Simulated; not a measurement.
Start from Lu in the hcp (Mg type) structure (space group P6_3/mmc, No. 194).

```cif
data_Lu2
_chemical_formula_sum 'Lu2'
_space_group_name_H-M_alt 'P 1'
_space_group_IT_number 1
_cell_length_a 3.44514
_cell_length_b 3.44514
_cell_length_c 5.34885
_cell_angle_alpha 90.000
_cell_angle_beta 90.000
_cell_angle_gamma 120.000
loop_
_space_group_symop_operation_xyz
  'x, y, z'
loop_
_atom_site_label
_atom_site_type_symbol
_atom_site_fract_x
_atom_site_fract_y
_atom_site_fract_z
_atom_site_occupancy
Lu1 Lu 0.33333 0.66667 0.75000 1
Lu2 Lu 0.66667 0.33333 0.25000 1
```

Levels (PAW): PBEsol (420 eV, no SOC); PBEsol+SOC (420 eV, with spin-orbit coupling).

The geometry is relaxed with PBEsol.

| Property | Value |
|---|---|
| PBEsol pressure | 0.0 GPa |

How does going to PBEsol+SOC change the pressure?

The pressure goes from zero to -0.4 GPa.

Single points use the geometry relaxed with PBEsol. Differences between runs with and without spin-orbit coupling are approximate. No phonon test of stability was made.
